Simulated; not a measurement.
Starting structure for CO on the 1x1 (100) surface of fcc Cu, one in a 2x2 cell, started at the site 'hollow Cu-Cu-Cu-Cu over Cu at depth 1.8 Å'.

```yaml
crystal:
  lattice:
    - [5.13360, 0.00000, 0.00000]
    - [0.00000, 5.13360, 0.00000]
    - [0.00000, 0.00000, 24.50000]
  atoms:
    - { symbol: Cu, position: [0.25000, 0.25000, 0.39086] }
    - { symbol: Cu, position: [0.25000, 0.75000, 0.39086] }
    - { symbol: Cu, position: [0.75000, 0.25000, 0.39086] }
    - { symbol: Cu, position: [0.75000, 0.75000, 0.39086] }
    - { symbol: Cu, position: [0.00000, 0.00000, 0.46272] }
    - { symbol: Cu, position: [0.00000, 0.50000, 0.46272] }
    - { symbol: Cu, position: [0.50000, 0.00000, 0.46272] }
    - { symbol: Cu, position: [0.50000, 0.50000, 0.46272] }
    - { symbol: Cu, position: [0.25000, 0.25000, 0.53728] }
    - { symbol: Cu, position: [0.25000, 0.75000, 0.53728] }
    - { symbol: Cu, position: [0.75000, 0.25000, 0.53728] }
    - { symbol: Cu, position: [0.75000, 0.75000, 0.53728] }
    - { symbol: Cu, position: [0.00000, 0.00000, 0.60914] }
    - { symbol: Cu, position: [0.00000, 0.50000, 0.60914] }
    - { symbol: Cu, position: [0.50000, 0.00000, 0.60914] }
    - { symbol: Cu, position: [0.50000, 0.50000, 0.60914] }
    - { symbol: C, position: [0.25000, 0.25000, 0.68506] }
    - { symbol: O, position: [0.25000, 0.25000, 0.73200] }
```

These are PBE (plane waves to 420 eV, PAW) values and carry that method's errors.

Model: 18-atom slab, 5.3 Å thick at the start under the adsorbate (thin: gaps and levels are the slab's own), 6x6x1 mesh, Fermi-Dirac 0.1 eV, dipole correction, 8 atoms held, the rest relaxed; start symmetry kept, larger cells not searched; no spin, no spin-orbit, no U, no dispersion correction. Held atoms (counted from 1): 1, 2, 3, 4, 5, 6, 7, 8.

**Question.** Which atoms move most when this structure relaxes, how far, and what energy is gained?

**Answer.** the energy falls by 0.56 eV. At the end it is bonded to 4 Cu. In PBE this state lies 0.06 eV over the lowest of the starts that converged ('bridge Cu-Cu (span 2.6 Å)'). Moves over a fifth of the largest (Å, atoms counted from 1):

```tsv
atom	Δx	Δy	Δz
C17	0.00	0.00	-0.63
O18	0.00	0.00	-0.59
```

Path of the relaxation:

```
step  E − E_final (eV)  largest force component (eV/Å)
----  ----------------  ------------------------------
1                0.562                           0.985
2                0.375                           1.636
3                0.221                           1.656
4                0.035                           1.623
5                0.026                           1.612
6                0.000                           0.044
7                0.000                           0.044
8                0.000                           0.008
```
